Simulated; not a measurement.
The slab is Si(100) 2x1 dimer surface, one row of 4 dimers, 5 layers, bottom layer H-capped and fixed, every top atom capped by H; cell 7.7 x 15.3 Å; one H replaced by OH; about 5 Å thick over the host's atoms, 24 atoms held; the lower dihydride is canted and the layers over it are shifted sideways by a few tenths of an Å, alike in all states. The numbers are results of PBE-D3(BJ) (plane waves to 420 eV, PAW), not measurements. Sampling: 2x1x1 k points. The slab states were run without spin polarisation. Results hold for this slab, coverage and mesh. All energies are electronic energies at 0 K, without vibrations.

Step: H2O attacks the fragment of TMA (once exchanged) and alkane forms, starting from the surface left by an earlier step (TMA exchanges a ligand with a surface O-H group and alkane forms), after CH4 has left. Start, atoms near the reaction:

```
atom    x (Å)   y (Å)   z (Å)
------  -----  ------  ------
O(63)   4.660   8.288   9.172
Al(a0)  5.885   8.304  10.397
C(a5)   6.752  10.047  10.703
H(a6)   6.026  10.855  10.889
H(a7)   7.470  10.039  11.539
H(a8)   7.322  10.359   9.814
C(a9)   6.742   6.565  10.748
H(a10)  7.434   6.582  11.605
H(a11)  6.008   5.760  10.921
H(a12)  7.338   6.243   9.880
O(b0)   4.641   8.331  12.042
H(b1)   4.765   7.546  12.602
H(b2)   4.811   9.111  12.598
```

An image on its path:

| atom | x (Å) | y (Å) | z (Å) |
|---|---|---|---|
| O(63) | 4.682 | 8.249 | 9.171 |
| Al(a0) | 5.573 | 8.604 | 10.588 |
| C(a5) | 6.843 | 10.072 | 10.634 |
| H(a6) | 6.261 | 10.947 | 10.967 |
| H(a7) | 7.666 | 9.940 | 11.350 |
| H(a8) | 7.281 | 10.329 | 9.662 |
| C(a9) | 6.724 | 6.471 | 10.852 |
| H(a10) | 7.569 | 6.300 | 11.522 |
| H(a11) | 6.222 | 5.545 | 10.565 |
| H(a12) | 7.136 | 6.918 | 9.930 |
| O(b0) | 4.725 | 8.175 | 12.066 |
| H(b1) | 5.963 | 6.988 | 11.513 |
| H(b2) | 5.086 | 8.485 | 12.906 |

Q: Which atoms feel the largest forces, and does the image come before the top or after it?

A: 
| atom | Fx | Fy | Fz (eV/Å) |
|---|---|---|---|
| H(b1) | 0.51 | -0.36 | -0.48 |
| Al(a0) | -0.35 | 0.30 | 0.22 |
| O(b0) | -0.28 | 0.42 | -0.04 |
The image lies after the top, -0.42 eV over the start.

Here TMA is trimethylaluminium monomer, Al(CH3)3.
